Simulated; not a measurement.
(BaTiO3)2/(NaNbO3)2 cubic perovskite (001) superlattice on SrTiO3 (BaTiO3 and NaNbO3 held in this type, which need not be the stable form; untilted, as the cell's symmetry holds it, where a distortion can lie lower)

A (001) superlattice of 2 unit cells of BaTiO3 and 2 of NaNbO3 (both in the cubic perovskite type), in-plane lattice that of SrTiO3; the cell holds Ba2O12Ti2Na2Nb2 (BaTiO3 and NaNbO3 held in this type, which need not be the stable form; untilted, as the cell's symmetry holds it, where a distortion can lie lower).

All values below come from PBE (plane waves to 420 eV, PAW). Spin–orbit coupling is left out; the runs are not spin-polarised. Its k-point mesh 9×9×3, Fermi–Dirac width 0.05 eV.

- period = 17.01 Å (relaxed along the normal into a polar state, with Ti and Nb all shifted the same way out of their oxygen planes; this is longer than the bulk strains below would give)
- in-plane lattice vector = 3.936 Å
- strain of bulk BaTiO3 held on this lattice, in plane and along the normal = -2.06 %, then +1.61 %
- strain of bulk NaNbO3 held on this lattice, in plane and along the normal = -1.00 %, then +0.36 %

```yaml
crystal:
  lattice:
    - [3.93647, 0.00000, 0.00000]
    - [0.00000, 3.93647, 0.00000]
    - [0.00000, 0.00000, 17.00598]
  atoms:
    - { symbol: Ba, position: [0.00000, 0.00000, 0.00993] }
    - { symbol: O, position: [0.50000, 0.50000, 0.97950] }
    - { symbol: Ti, position: [0.50000, 0.50000, 0.14014] }
    - { symbol: O, position: [0.50000, 0.00000, 0.12089] }
    - { symbol: O, position: [0.00000, 0.50000, 0.12089] }
    - { symbol: Ba, position: [0.00000, 0.00000, 0.27132] }
    - { symbol: O, position: [0.50000, 0.50000, 0.24426] }
    - { symbol: Ti, position: [0.50000, 0.50000, 0.40205] }
    - { symbol: O, position: [0.50000, 0.00000, 0.38221] }
    - { symbol: O, position: [0.00000, 0.50000, 0.38221] }
    - { symbol: Na, position: [0.00000, 0.00000, 0.50627] }
    - { symbol: O, position: [0.50000, 0.50000, 0.50643] }
    - { symbol: Nb, position: [0.50000, 0.50000, 0.63075] }
    - { symbol: O, position: [0.50000, 0.00000, 0.62372] }
    - { symbol: O, position: [0.00000, 0.50000, 0.62372] }
    - { symbol: Na, position: [0.00000, 0.00000, 0.74721] }
    - { symbol: O, position: [0.50000, 0.50000, 0.74291] }
    - { symbol: Nb, position: [0.50000, 0.50000, 0.86744] }
    - { symbol: O, position: [0.50000, 0.00000, 0.86079] }
    - { symbol: O, position: [0.00000, 0.50000, 0.86079] }
```
